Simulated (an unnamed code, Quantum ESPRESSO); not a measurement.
An unnamed-code input for a self-consistent single point of TiAu (Pmma, 4 atoms in the cell) (DFT, PBEsol, plane waves, PAW files made with PBE):

Unnamed-code input:
```yaml
# TiAu
crystal:
  lattice:
    - [4.450856, 0.000000, 0.000000]
    - [0.000000, 2.850038, 0.000000]
    - [0.000000, 0.000000, 4.771468]
  atoms:
    - { symbol: Ti, position: [0.250000, 0.000000, 0.820190], spin: 1.0 }
    - { symbol: Ti, position: [0.750000, 0.000000, 0.179810], spin: 1.0 }
    - { symbol: Au, position: [0.250000, 0.500000, 0.324110] }
    - { symbol: Au, position: [0.750000, 0.500000, 0.675890] }
kpoints:
  mp_grid: { grid: [5, 7, 4] }
hamiltonian:
  xc: pbesol
  pseudopotentials: { paw: { folder: ./paw }, kind: paw }
magnetization:
  spin_polarized: true
scf:
  occupations: { method: fermi_dirac, width: 0.05 eV }
output:
  forces: true
  eigenvalues: true
  stress: true
```

Problem. Translate this input to Quantum ESPRESSO.

Solution. One input that does it (others would too):

```fortran
&CONTROL
   calculation = 'scf'
   prefix = 'pwscf'
   outdir = './tmp/'
   pseudo_dir = './'
   verbosity = 'high'
   tprnfor = .true.
   tstress = .true.
/
&SYSTEM
   ibrav = 8
   A = 4.4508560000
   B = 2.8500380000
   C = 4.7714680000
   nat = 4
   ntyp = 2
   ecutwfc = 50
   ecutrho = 400
   occupations = 'smearing'
   smearing = 'fermi-dirac'
   degauss = 0.0036749
   nspin = 2
   starting_magnetization(1) = 0.083
/
&ELECTRONS
   conv_thr = 1.0d-10
   mixing_beta = 0.2
/
ATOMIC_SPECIES
Ti    47.8670  ti_pbesol_v1.4.uspp.F.UPF
Au   196.9666  au_pbesol_v1.uspp.F.UPF
ATOMIC_POSITIONS {bohr}
Ti    2.1027247150    0.0000000000    7.3954627264
Ti    6.3081741451    0.0000000000    1.6213050060
Au    2.1027247150    2.6928956324    2.9224245897
Au    6.3081741451    2.6928956324    6.0943431427
K_POINTS {automatic}
5 7 4  0 0 0
```

Basis, cutoffs, solver keys and any potentials are the target program's own. This input uses DFT, PBEsol, plane waves, GBRV 1.5 ultrasoft (PBESOL) pseudopotentials.

The starting cell comes from a database of computed structures (which also holds hypothetical and non-ambient phases and stackings), without a prior relaxation at this level. Its lattice was rescaled by a random factor within 2.5 % of one. For this run, on top of that: lattice scaled by 0.98.
